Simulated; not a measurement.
Here is the system:

```xyz
5
Lattice="4.0192 0.0000 0.0000 0.0000 4.0192 0.0000 0.0000 0.0000 4.0192" Properties=species:S:1:pos:R:3 pbc="T T T"
Ba     0.0000     0.0000     0.0000
Ti     2.0096     2.0096     2.0096
O      0.0000     2.0096     2.0096
O      2.0096     2.0096     0.0000
O      2.0096     0.0000     2.0096
```

No spin polarisation.

Electron doping at 2.0×10^22 cm⁻³ (1.30 per cell), with a uniform compensating background at fixed cell and a 300 K Fermi–Dirac width.

Method: Kohn–Sham DFT with the PBE functional, run with PAW and 420 eV plane waves, scalar-relativistic without spin-orbit coupling. Settings: 12×12×12 k-points, 0.0259 eV Fermi–Dirac smearing.

Q: The doped cell is a metal. Predict the character of the gap that remains below its Fermi level, between the host's valence and conduction bands.

A: Direct at Γ. In the undoped cell it is indirect, from R to Γ.

Q: What is the computed gap between these bands in the doped cell?

A: 3.26 eV, against 1.78 eV in the undoped cell at the same lattice constant.

Q: Predict the Fermi level relative to the doped band's edge (positive inside the band; to 0.05 eV).

A: +1.05 eV.

Charged cell with a jellium background: band edges are those of the host's band count, and energies are not comparable with the neutral cell. Relaxations keep the symmetry of their start, so a distortion to a lower symmetry or another phase is not found. Run without spin polarisation: BaTiO3.
